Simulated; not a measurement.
System: L1₀ (CuAu-type) TiAl. Method: PBEsol (plane waves, PAW).

Numerical settings: plane-wave cutoff 520 eV, 22×22×16 k mesh (along the axes of the cell as run), Fermi–Dirac smearing 0.038 eV (set by the program), no spin polarisation, scalar-relativistic PAW data made under PBE.

Cell (measured lattice):

```cif
data_AlTi
_chemical_formula_sum 'Ti1 Al1'
_space_group_name_H-M_alt 'P 1'
_space_group_IT_number 1
_cell_length_a 2.84163
_cell_length_b 2.84163
_cell_length_c 4.06542
_cell_angle_alpha 90.000
_cell_angle_beta 90.000
_cell_angle_gamma 90.000
loop_
_space_group_symop_operation_xyz
  'x, y, z'
loop_
_atom_site_label
_atom_site_type_symbol
_atom_site_fract_x
_atom_site_fract_y
_atom_site_fract_z
_atom_site_occupancy
Ti1 Ti 0.00000 0.00000 0.00000 1
Al1 Al 0.50000 0.50000 0.50000 1
```

**Question.** Predict the Poisson ratio, Young modulus, Voigt–Reuss–Hill bulk modulus, polycrystal shear modulus (Hill average), elastic constant C33, elastic constant C13 and elastic constant C44.

**Answer.** 
Poisson ratio: 0.236
Young modulus: 163 GPa
Voigt–Reuss–Hill bulk modulus: 103 GPa
polycrystal shear modulus (Hill average): 65.8 GPa
elastic constant C33: 156 GPa
elastic constant C13: 75.3 GPa
elastic constant C44: 107 GPa

Measured, for comparison: elastic constant C33 183 GPa, elastic constant C13 75 GPa, elastic constant C44 109 GPa (0 K, extrapolated to 0 K, Ti-56 at.% Al crystal; axes of the face-centred tetragonal cell; as tabulated in Qi et al. (2023), arXiv:2305.11825). Computed (rounded) less measured: elastic constant C33 -15 %, elastic constant C13 +0.4 %, elastic constant C44 -2 %.

Note: the cell isn't this level's own, so it is under some stress, which shifts stiffness and frequencies.

Elastic constants are with the ions relaxed.

The computed numbers hold no vibrational or temperature effects.
